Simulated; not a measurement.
# Worked sum: formation energy of the neutral V_O in BaTiO3 (P4mm)

Subject: the formation energy of the neutral V_O in BaTiO3 (P4mm). Reaction: 16 BaTiO3 (P4mm) → cell A + 1/2 O2 (gas).

A: a supercell of 80 sites of BaTiO3 (P4mm) with one empty O site amid 2 Ti (of the two kinds of O site in this phase, the one whose Ti–O–Ti bridge runs across the polar axis); partly filled levels with PBE, though the host is an insulator; spin state with PBE: run without spin.

Setting: static, neutral cells (PAW) whose structures rest at the PBE level. The program runs with its default PAW set. Larger cells are relaxed from a start prepared with the learned potential CHGNet, on a coarser mesh till forces fall under 0.03 eV/Å, which some starts already meet. A dispersion term (D3(BJ), or D4 for r2SCAN) was computed beside these levels and is taken off wherever the name lacks it. Space groups of crystals are read within 0.01 Å. Spin-orbit coupling is left out. Mesh and cell size may move defect energies by 0.1 eV or more. The value holds for the reservoirs listed; other chemical potentials shift it. Cell A has symmetry Fmm2 within 0.02 Å and got no random move, so less symmetric positions, which may lie lower, weren't tried.

Total energies of the cells in eV, at zero smearing width. They compare only within one column; the weights balance every element.

| cell | atoms | weight | PBE |
|---|---|---|---|
| A: BaTiO3:V_O | 79 | +1 | -161983.83659 |
| BaTiO3 (P4mm) | 80 | −1 | -162553.90441 |
| O2 (gas) | 2 | +1/2 | -1129.93688 |

PBE: (-161983.83659) − (-162553.90441) + 1/2 × (-1129.93688) = 5.099 eV.
